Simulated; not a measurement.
# A computed series for HgTe: alloy series

The reference is HgTe in the zinc blende structure (space group F-43m, No. 216; a = 6.651 Å).

The other end (x = 1) is AuTe in the zinc blende structure (space group F-43m, No. 216; a hypothetical phase, not in the database extracts checked): 30.89 Å³/atom, gap zero; this end may not be an ambient phase.

Au replaces a fraction x of Hg; each row is one arrangement (x, atoms in the cell, starting space group or random), fully relaxed.

Method: PBE, PAW, cutoff 420 eV, scalar-relativistic without spin-orbit coupling.

Notes on the quantities. mixing energy: to 0.01 eV only: unlike meshes or grids; against an end that may be hypothetical.

| change | mixing energy | density | shortest interatomic distance |
|---|---|---|---|
| base | – | 7.41 g/cm³ | 2.880 Å |
| x(Au) = 0.25, 8 atoms, I-42m | +0.02 eV/atom | 7.75 g/cm³ | [?] |
| x(Au) = 0.25, 8 atoms, Amm2 | +0.01 eV/atom | 7.76 g/cm³ | [?] |
| x(Au) = 0.333, 6 atoms, Imm2 | +0.02 eV/atom | 7.85 g/cm³ | 2.720 Å |
| x(Au) = 0.5, 8 atoms, P-4m2 | +0.01 eV/atom | 8.06 g/cm³ | 2.715 Å |
| x(Au) = 0.667, 6 atoms, P3m1 | +0.02 eV/atom | 8.31 g/cm³ | [?] |

### Question
Some entries are withheld; estimate them.

### Answer

- x(Au) = 0.25, 8 atoms, I-42m, shortest interatomic distance: 2.732 Å
- x(Au) = 0.25, 8 atoms, Amm2, shortest interatomic distance: 2.731 Å
- x(Au) = 0.667, 6 atoms, P3m1, shortest interatomic distance: 2.717 Å

Each cell is one ordered arrangement of few atoms, which overstates ordering effects compared with a random alloy. With Hg and Te present, leaving out spin-orbit coupling can change the band edges. No phonon test of stability was made. The final runs are not spin-polarised. An odd electron count without spin: Hg3AuTe4, AuTe and Hg2AuTe3. The zero or small gap of HgTe can change with the level of theory.
